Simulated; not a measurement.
The reference is Ni3Sn4 (space group C2/m, No. 12; non-magnetic).

```yaml
crystal:
  lattice:
    - [6.15365, -2.04983, 0.00000]
    - [6.15365, 2.04983, 0.00000]
    - [-1.37363, 0.00000, 5.08993]
  atoms:
    - { symbol: Ni, position: [0.00000, 0.00000, 0.00000] }
    - { symbol: Ni, position: [0.78393, 0.78393, 0.66394] }
    - { symbol: Ni, position: [0.21607, 0.21607, 0.33606] }
    - { symbol: Sn, position: [0.57245, 0.57245, 0.31293] }
    - { symbol: Sn, position: [0.42755, 0.42755, 0.68707] }
    - { symbol: Sn, position: [0.82848, 0.82848, 0.18808] }
    - { symbol: Sn, position: [0.17152, 0.17152, 0.81192] }
```

Cartesian axes are those of the cell as printed.

All numbers come from PBE (PAW; 420 eV plane waves; no spin-orbit coupling), earlier PAW set.

Strains are applied to the cell and any free atomic positions relax; under biaxial strain the out-of-plane vector relaxes too.

One change was made to it. Results:

The pressure (mean of the normal stresses, compression positive) goes from zero to 0.2 GPa; the shortest interatomic distance shrinks by 0.003 Å to 2.552 Å; the band gap remains zero.

Q: Name the change that was made.
A) biaxial strain −1.14 %, plane normal [001], relaxed out of plane
B) biaxial strain +3.03 %, plane normal [001], relaxed out of plane
C) biaxial strain −0.19 %, plane normal [001], relaxed out of plane

A: C, biaxial strain −0.19 %, plane normal [001], relaxed out of plane. For comparison, the pressure in the other runs: biaxial strain −1.14 %, plane normal [001], relaxed out of plane gives 1.3 GPa; biaxial strain +3.03 %, plane normal [001], relaxed out of plane gives -2.9 GPa.

Without a gap, meshes like the base's 11×11×8 leave anisotropic stresses uncertain by several tenths of a GPa, and small strain energies with them. Whether these cells are dynamically stable was not tested. Seeded moments were not kept for the base. The final runs are not spin-polarised.
